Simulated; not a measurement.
Consider the following.

```
AlZr2
1.0
   -3.38650     3.38650     2.66493
    3.38650    -3.38650     2.66493
    3.38650     3.38650    -2.66493
Zr Al
4 2
Direct
  0.34914   0.15086   0.50000
  0.65086   0.84914   0.50000
  0.15086   0.65086   0.80173
  0.84914   0.34914   0.19827
  0.25000   0.25000   0.00000
  0.75000   0.75000   0.00000
```

The numbers are results of PBEsol, DFPT electron-phonon coupling, linearised Boltzmann equation (plane waves, PAW, scalar-relativistic), not measurements. How the cell was made: relaxed with this functional, without spin-orbit coupling.

### Question
Predict λ, the logarithmic mean phonon energy and the superconducting Tc for μ* = 0.10 referred to 17.3 meV.

### Answer
λ = 0.64, ħω_log = 13.4 meV, Tc 4.4 K from the anisotropic Eliashberg equations. μ* is a chosen number, and Tc is 5.3 K at 0.08 and 2.3 K at 0.16.

A metal at this level (no band gap). The phonons are harmonic. Spin-orbit coupling is left out. For metals of groups 4 to 10, Tc at these values of μ* can lie well above the measured one. Halving the electron mesh (20x20x20) moves the coupling by 0.02 %, Tc by up to 2 %. Smearing 0.20 eV; phonons on a 4x4x4 q mesh, which this run doesn't test.

Computed structure with no diffraction record at hand here (it may be known, metastable or hypothetical): Zr2Al (I4/mcm).
